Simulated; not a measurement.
Take C in the graphite type structure (space group P6_3/mmc, No. 194; layered, stacked along the Cartesian z axis) as the base.

```xyz
4
Lattice="2.4552 0.0000 0.0000 -1.2276 2.1263 0.0000 0.0000 0.0000 6.6705" Properties=species:S:1:pos:R:3 pbc="T T T"
C      0.0000     0.0000     1.6676
C      0.0000     0.0000     5.0029
C      0.0000     1.4175     1.6676
C      1.2276     0.7088     5.0029
```

Cartesian axes are those of the cell as printed.

Calculations: plane-wave PAW DFT at the r2SCAN+rVV10 level (unnamed code 500 eV), no spin-orbit coupling, earlier PAW set.

Base values:

The pressure is 0.0 GPa, the volume per atom is 8.71 Å³ and the band gap is zero.

Modification: biaxial strain −4.85 %, plane normal [001], relaxed out of plane (Cartesian); in-plane vectors clamped, the third vector and the atoms free.

Estimate the effect on the pressure.

The pressure (mean of the normal stresses, compression positive) goes from zero to 53.7 GPa.

How does this affect the volume per atom?

The volume per atom falls by 0.92 Å³ to 7.79 Å³.

Predict the new band gap.

The band gap is still zero.

Both cases were solved on a 15×15×5 k-mesh. Symmetry kept the layers flat in this four-atom cell, whereas layers compressed in their plane tend to buckle. No phonon test of stability was made.
